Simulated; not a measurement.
**Response to strain in CuI**

The parent structure is CuI (space group P-3m1, No. 164; a = 4.0947 Å, c = 7.2096 Å; a cell from a computed database, its experimental status unchecked; layered, stacked along the Cartesian z axis). Axes: x lies along a and z along c of the hexagonal cell.

Strains are applied to the cell and any free atomic positions relax; under biaxial strain the out-of-plane vector relaxes too.

Calculations: r2SCAN+rVV10/PAW, no SOC, earlier PAW set.

Notes on the quantities. pressure: mean of the normal stresses, compression positive.

```json
[
 {"variant": "base", "pressure": "-0.01 GPa", "band gap": "2.09 eV", "shortest interatomic distance": "2.574 Å", "electron mass": "0.18 mₑ along c, 0.28 mₑ across (at Γ)"},
 {"variant": "biaxial strain −4.33 %, plane normal [001], relaxed out of plane", "pressure": "3.06 GPa", "band gap": "1.80 eV", "shortest interatomic distance": "2.582 Å", "electron mass": "0.15 mₑ out of plane, 0.37 mₑ in plane (at Γ)"},
 {"variant": "biaxial strain −3.94 %, plane normal [001], relaxed out of plane", "pressure": "2.73 GPa", "band gap": "1.84 eV", "shortest interatomic distance": "2.591 Å", "electron mass": "0.15 mₑ out of plane, 0.36 mₑ in plane (at Γ)"},
 {"variant": "biaxial strain −1.52 %, plane normal [001], relaxed out of plane", "pressure": "0.93 GPa", "band gap": "2.03 eV", "shortest interatomic distance": "2.578 Å", "electron mass": "0.16 mₑ out of plane, 0.31 mₑ in plane (at Γ)"},
 {"variant": "biaxial strain −0.26 %, plane normal [001], relaxed out of plane", "pressure": "0.15 GPa", "band gap": "2.08 eV", "shortest interatomic distance": "2.575 Å", "electron mass": "0.17 mₑ out of plane, 0.28 mₑ in plane (at Γ)"},
 {"variant": "biaxial strain +0.78 %, plane normal [001], relaxed out of plane", "pressure": "-0.42 GPa", "band gap": "2.10 eV", "shortest interatomic distance": "2.574 Å", "electron mass": "0.18 mₑ out of plane, 0.27 mₑ in plane (at Γ)"},
 {"variant": "biaxial strain +4.06 %, plane normal [001], relaxed out of plane", "pressure": "-1.83 GPa", "band gap": "2.07 eV", "shortest interatomic distance": "2.578 Å", "electron mass": "0.22 mₑ out of plane, 0.24 mₑ in plane (at Γ)"},
 {"variant": "isotropic strain −4.99 %", "pressure": "6.68 GPa", "band gap": "2.01 eV", "shortest interatomic distance": "2.561 Å", "electron mass": "0.14 mₑ along c, 0.34 mₑ across (at Γ)"},
 {"variant": "isotropic strain −2.28 %", "pressure": "2.33 GPa", "band gap": "2.06 eV", "shortest interatomic distance": "2.570 Å", "electron mass": "0.16 mₑ along c, 0.30 mₑ across (at Γ)"},
 {"variant": "tensor shear ε_xz = +3.46 %", "pressure": "0.16 GPa", "band gap": "2.04 eV", "shortest interatomic distance": "2.575 Å", "electron mass": "–"}
]
```

With I present, leaving out spin-orbit coupling can change the band edges. Effective masses come from finite differences of ±0.01 Å⁻¹. No phonon test of stability was made. All final runs are without spin polarisation. This is not the structure that CuI has at room temperature and ambient pressure.
